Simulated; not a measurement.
# NiTe2: uniaxial strain ε_xx = −1.90 %

The reference is NiTe2 in the CdI2 type structure (space group P-3m1, No. 164; a = 3.849 Å, c = 5.289 Å; not spin-polarised; layered, stacked along the Cartesian z axis; relaxed with 0.1 eV smearing). Axes: x lies along a and z along c of the hexagonal cell.

Modification: the cell is compressed by 1.90 % along x with no lateral relaxation; the atoms relax in the strained cell.

Calculations: r2SCAN+rVV10/PAW, without spin-orbit coupling. Γ-centred 17×17×11 mesh, Fermi–Dirac width 0.1 eV.

The energy grows by 3.6 meV/atom and the pressure (mean of the normal stresses, compression positive) goes from zero to 1.5 GPa. The band gap stays zero and the largest internal atomic displacement is 0.019 Å. The stress (xx, yy, zz, yz, xz, xy; compression positive) amounts to (2.7, 1.0, 0.7, -0.2, 0.0, 0.0) GPa.

Final structure:

```
CELL_PARAMETERS angstrom
      3.77538     0.00000     0.00000
     -1.88769     3.33290     0.00000
      0.00000     0.00000     5.28935
ATOMIC_POSITIONS crystal
  Ni 0.00000 0.00000 0.00000
  Te 0.33099 0.66198 0.24850
  Te 0.66901 0.33802 0.75150
```

No phonon test of stability was made. Seeded moments were not kept for the base. All final runs are without spin polarisation.
